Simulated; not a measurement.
NiBi (P6_3/mmc), PBEsol, DFPT electron-phonon coupling, linearised Boltzmann equation: phonon-limited resistivity 8.71 μΩ·cm at 300 K along y (a = (4.10, 0.00, 0.00) Å; b = (-2.05, 3.55, 0.00) Å; c = (0.00, 0.00, 5.17) Å), 11.8 μΩ·cm at 400 K, current-weighted mean free path 10.2 nm, Drude plasma energy 6.75 eV.

**Question.** What Drude relaxation time do resistivity and plasma energy imply?

**Answer.** ω_p = 1.03e16 s⁻¹, so τ = 1/(ε₀ ω_p² ρ) = 12.3 fs, a damping ħ/τ of 53.4 meV.

**Question.** Estimate the resistivity of a 80 nm square wire with diffuse walls from ρ ≈ ρ₀(1 + 3ℓ/4d).

**Answer.** 1 + 0.75 × 10.2/80 = 1.10, so ρ ≈ 9.54 μΩ·cm and a line 1 μm long has 14.9 Ω. The formula is the free-electron limit for d well above ℓ; grain boundaries add to it.

**Question.** What temperature coefficient of resistance follows, and how does it compare with 1/T?

**Answer.** (ρ₄₀₀ − ρ₃₀₀)/(100 K × ρ₃₀₀) = 3.55×10⁻³ K⁻¹, against 1/T = 3.33×10⁻³ K⁻¹ for a resistivity proportional to T. It lies higher because phonons are still being populated at 300 K; impurities would add a constant and lower it.

A metal at this level (no band gap). Only scattering by harmonic phonons is included (no impurities, grain boundaries, electron-electron scattering or thermal expansion). Spin-orbit coupling is left out, which matters with elements this heavy. Halving the electron mesh (24x24x16) moves the resistivity by up to 5 % at 300 K, the mean free path by up to 8 %. Smearing 0.20 eV; phonons on a 4x4x3 q mesh, which this run doesn't test.

Computed structure with no diffraction record at hand here (it may be known, metastable or hypothetical): NiBi (P6_3/mmc). Treated as nonmagnetic (a ferromagnetic start lost its moment, other orders weren't tried): NiBi (P6_3/mmc).
